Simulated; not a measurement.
## Element substitutions in ZnCu2SnSe4

The parent structure is ZnCu2SnSe4 (space group I-4, No. 82; a = 5.6992 Å, c = 11.3825 Å).

Each row replaces one element on all its sites; cell and atoms are relaxed.

Computed with Kohn–Sham DFT with the r2SCAN functional, run with PAW and 500 eV plane waves, no SOC.

Only one of these keeps a band gap. Which?
A. Se → Br
B. Sn → Pt
C. Sn → Be

A, Se → Br. Computed: Se → Br: 0.30 eV; Sn → Pt: zero; Sn → Be: zero

Whether these cells are dynamically stable was not tested. As relaxed here, ZnCu2SnBr4, ZnCu2PtSe4 and BeZnCu2Se4 are hypothetical phases, not in the database extracts checked. No Hubbard U is applied. The final runs are not spin-polarised. ZnCu2SnBr4 changed shape or symmetry markedly on relaxing and may have left the parent's structure type. ZnCu2PtSe4 has a high density of states at the Fermi level and may be magnetic at this level. The zero or small gap of ZnCu2SnSe4 can change with the level of theory.
